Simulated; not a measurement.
The parent structure is Co5Ge7 (space group I4mm, No. 107; a = 7.639 Å, c = 5.804 Å; non-magnetic; starting cell made by putting the elements on the sites of a known structure type).

(Cell as relaxed with PBE.)

Levels (PAW): PBE (420 eV, spin-orbit coupling left out); PBEsol (420 eV, no spin-orbit coupling).

Each level relaxes its own structure.

```json
[
 {"base": "volume per atom", "PBE": "14.11 Å³", "PBEsol": "13.52 Å³"},
 {"base": "lattice parameter a", "PBE": "14.436 bohr", "PBEsol": "14.236 bohr"},
 {"base": "band gap", "PBE": "zero", "PBEsol": "zero"}
]
```

The change: cell and atoms relaxed at a pressure of 7.5 GPa.

| quantity | PBE | PBEsol |
|---|---|---|
| shortest interatomic distance | 4.266 bohr | 4.219 bohr |
| c/a ratio | 0.758 | 0.757 |

PBE's shortest interatomic distance lies 0.047 bohr above PBEsol's (1.1 %). Neither level is exact; PBEsol is the comparison here, not a measurement.

Load acts through the strain it causes; cell and atoms are relaxed under it. No phonon test of stability was made. No other phases were tried under pressure. Starting moments died away, wholly or in part, for the base; another magnetic solution may exist. The final runs are not spin-polarised. An odd electron count without spin: Co5Ge7.
